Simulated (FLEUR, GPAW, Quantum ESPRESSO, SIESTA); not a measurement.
**One structure in several programs: SrTiO3 (Pm-3m, 5 atoms in the cell)**

Self-consistent single point.

```xyz
5
Lattice="3.9890 0.0000 0.0000 0.0000 3.9890 0.0000 0.0000 0.0000 3.9890" Properties=species:S:1:pos:R:3 pbc="T T T"
Sr     0.0000     0.0000     0.0000
Ti     1.9945     1.9945     1.9945
O      1.9945     0.0000     1.9945
O      0.0000     1.9945     1.9945
O      1.9945     1.9945     0.0000
```

Shared settings, as Quantum ESPRESSO writes them: occupations = smearing; smearing = fermi-dirac; degauss = 0.00147 Ry; K_POINTS = automatic 6 6 6 0 0 0. Potentials and cutoffs stand in the table.

| code | model | gap on the mesh (eV) | cutoff |
|---|---|---|---|
| SIESTA | GGA PBE+U, numerical atomic orbitals DZP, PseudoDojo PBE standard norm-conserving potentials (rewritten from UPF to PSML) | 2.937 | grid 300 Ry |
| Quantum ESPRESSO | PBE+U, PseudoDojo standard norm-conserving (PBE) pseudopotentials | 2.909 | 85 Ry |
| FLEUR | PBE+U, all-electron FLAPW (FLEUR), scalar-relativistic valence | 2.771 | Kmax 4.8 1/bohr |
| GPAW | PBE+U, GPAW PAW datasets PBE (gpaw-data 1.0.1) | 3.091 | 900 eV |

Hubbard term: U Ti-3d 8 eV in every program (on ortho-atomic projectors in Quantum ESPRESSO).

Gaps are read on the mesh.

On SIESTA's run: spin polarisation is off. The U value is a test value, and it acts on a Ti 3d shell that is formally empty.

The spread over the programs that give each value: gap on the mesh within 0.320 eV.

SIESTA uses small atom-centred bases, whose incompleteness enters pressures, forces and empty levels differently from a plane-wave cutoff. FLEUR treats all electrons, but the usual bases taken here (sphere radii, linearisation, local orbitals, empty states) were not tested for convergence, so the values are no reference for the others. The same U acts on different projectors in each program, which moves gaps, moments and pressures. In the gap, FLEUR (by 0.229) lies more than 0.12 eV from the median of the plane-wave programs.

The starting cell has typed, rounded lattice constants, without a prior relaxation at this level. Its lattice was rescaled by a random factor within 2.5 % of one.

Left out of this page: unnamed code (on a method kept out of this collection).
